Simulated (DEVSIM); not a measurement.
System: TiN/SiO2/p-Si capacitor, at 300 K.

```
layer (left to right)  material  thickness (nm)  Na (cm⁻³)
---------------------  --------  --------------  ---------
1                          SiO2            25.0          -
2                            Si            6900     6.9e15
```

Metal gate on the left, work function 4.7 eV. Fixed charge at the semiconductor interface -7.2e11 cm⁻² (in units of +e); no interface traps.

This is a model device: material constants are rounded textbook-type values typed into the input, and sizes, dopings and lifetimes were drawn at random. Values at 300 K; Nc and Nv go as T^1.5, mobilities as T to minus their exponent, the gap by Varshni's rule with the affinity fixed.

```tsv
parameter	SiO2	Si
gap (eV)	9	1.124
affinity (eV)	0.9	4.05
permittivity	3.9	11.7
Nc (cm⁻³)	-	2.86e19
Nv (cm⁻³)	-	3.1e19
Varshni α (eV/K)	-	0.000473
Varshni β (K)	-	636
```

Model (solved in DEVSIM): 1D Poisson equation in equilibrium, Boltzmann statistics, complete ionisation; no quantum confinement or tunnelling. Metal contacts follow the ideal Schottky-Mott rule: no Fermi-level pinning, no interface dipoles.

The temperature was swept, all else fixed.

```tsv
temperature (K)	threshold voltage (band bending 2φF) (V)	flat-band voltage (V)	minimum of the low-frequency capacitance (μF/cm²)
250	1.62	0.52	0.0244
300	1.56	0.58	0.0265
350	1.49	0.63	0.0294
400	1.43	0.69	0.0324
450	1.35	0.75	0.0376
500	1.28	0.81	0.0467
```

From the first row to the last the threshold voltage (band bending 2φF) goes from 1.62 to 1.28. From the first row to the last the flat-band voltage goes from 0.52 to 0.81.
